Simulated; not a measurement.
## What Tl on a Al site (arrangement A) does to TiAl

Base system: a 16-atom supercell of TiAl (space group P4/mmm, No. 123; a = 2.824 Å, c = 4.071 Å) at its relaxed geometry.

Perturbation: a neutral Tl on a Al site (arrangement A), atoms relaxed at fixed cell, starting from a slightly rattled geometry.

The values are results of PBE (PAW, without spin-orbit coupling), earlier PAW set, not measurements. k-mesh 6×6×6 (Γ-centred); smearing 0.05 eV (Fermi–Dirac).

| quantity | base | changed | shift |
|---|---|---|---|
| pressure | 0.0 GPa | 3.0 GPa | +3.0 GPa |
| largest displacement of a host atom from its site in the perfect cell | – | 0.10 Å | – |

Final structure:

```yaml
crystal:
  lattice:
    - [5.64816, 0.00000, -4.07063]
    - [0.00000, 5.64816, -4.07063]
    - [0.00000, 5.64816, 4.07063]
  atoms:
    - { symbol: Tl, position: [0.25037, 0.74915, 0.50062] }
    - { symbol: Al, position: [0.25037, 0.00022, 0.75166] }
    - { symbol: Al, position: [0.25039, 0.24919, 0.00062] }
    - { symbol: Al, position: [0.25035, 0.49814, 0.24956] }
    - { symbol: Al, position: [0.75032, 0.24919, 0.50058] }
    - { symbol: Al, position: [0.75038, 0.74916, 0.00061] }
    - { symbol: Al, position: [0.75245, 0.49813, 0.75164] }
    - { symbol: Al, position: [0.74825, 0.00023, 0.24952] }
    - { symbol: Ti, position: [0.99599, 0.01058, 0.98484] }
    - { symbol: Ti, position: [0.99601, 0.26491, 0.23922] }
    - { symbol: Ti, position: [0.99595, 0.48778, 0.50760] }
    - { symbol: Ti, position: [0.99596, 0.74218, 0.76197] }
    - { symbol: Ti, position: [0.50476, 0.48781, 0.01637] }
    - { symbol: Ti, position: [0.50470, 0.01060, 0.49354] }
    - { symbol: Ti, position: [0.50472, 0.75622, 0.23919] }
    - { symbol: Ti, position: [0.50474, 0.23336, 0.76201] }
```

In so small a cell the defect repeats every few ångströms: this is an ordered compound, not a dilute defect. The final runs are not spin-polarised. The defect cell is not spin-polarised.
